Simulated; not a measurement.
A structure of (Ga,Al)2O3 alloy cell Al3Ga5O12 (beta-gallia start) off equilibrium:

```yaml
crystal:
  lattice:
    - [0.00000, -3.02406, 0.00000]
    - [11.89165, 0.00000, -2.92967]
    - [-0.00247, 0.00000, 5.80059]
  atoms:
    - { symbol: Al, position: [0.00000, 0.09129, 0.79322] }
    - { symbol: Ga, position: [0.50000, 0.58977, 0.79703] }
    - { symbol: Ga, position: [0.00000, 0.90784, 0.20403] }
    - { symbol: Ga, position: [0.50000, 0.40996, 0.20302] }
    - { symbol: Al, position: [0.00000, 0.65726, 0.31656] }
    - { symbol: Ga, position: [0.50000, 0.16034, 0.31295] }
    - { symbol: Al, position: [0.00000, 0.34075, 0.68623] }
    - { symbol: Ga, position: [0.50000, 0.84295, 0.68284] }
    - { symbol: O, position: [0.00000, 0.16190, 0.09977] }
    - { symbol: O, position: [0.50000, 0.66236, 0.11644] }
    - { symbol: O, position: [0.00000, 0.83449, 0.88810] }
    - { symbol: O, position: [0.50000, 0.33791, 0.88495] }
    - { symbol: O, position: [0.00000, 0.17666, 0.57715] }
    - { symbol: O, position: [0.50000, 0.66970, 0.55429] }
    - { symbol: O, position: [0.00000, 0.82208, 0.43212] }
    - { symbol: O, position: [0.50000, 0.32856, 0.44417] }
    - { symbol: O, position: [0.00000, 0.50050, 0.25688] }
    - { symbol: O, position: [0.50000, 0.99696, 0.25897] }
    - { symbol: O, position: [0.00000, 0.49850, 0.74310] }
    - { symbol: O, position: [0.50000, 0.01020, 0.74820] }
```

All values below come from PBE (plane waves to 420 eV, PAW). Scalar-relativistic, without spin–orbit coupling. Its k-point mesh 7×2×4, Fermi–Dirac width 0.01 eV.

Task: What forces act on the atoms (eV/Å, in the order given), and what is the pressure?

Result: 
```csv
atom,Fx,Fy,Fz
Al1,0.034,0.000,-0.020
Ga2,-0.227,0.000,-0.049
Ga3,0.147,0.000,0.025
Ga4,0.203,0.000,0.092
Al5,-0.070,0.000,-0.036
Ga6,0.056,0.000,0.099
Al7,0.043,0.000,0.050
Ga8,-0.112,0.000,-0.065
O9,0.055,0.000,0.068
O10,0.093,0.000,0.042
O11,-0.062,0.000,-0.022
O12,-0.083,0.000,-0.067
O13,-0.030,0.000,-0.082
O14,0.150,0.000,0.095
O15,0.001,0.000,-0.017
O16,-0.098,0.000,-0.099
O17,-0.104,0.000,0.047
O18,-0.133,0.000,0.072
O19,0.086,0.000,-0.035
O20,0.050,0.000,-0.097
```

Pressure: 0.18 GPa.
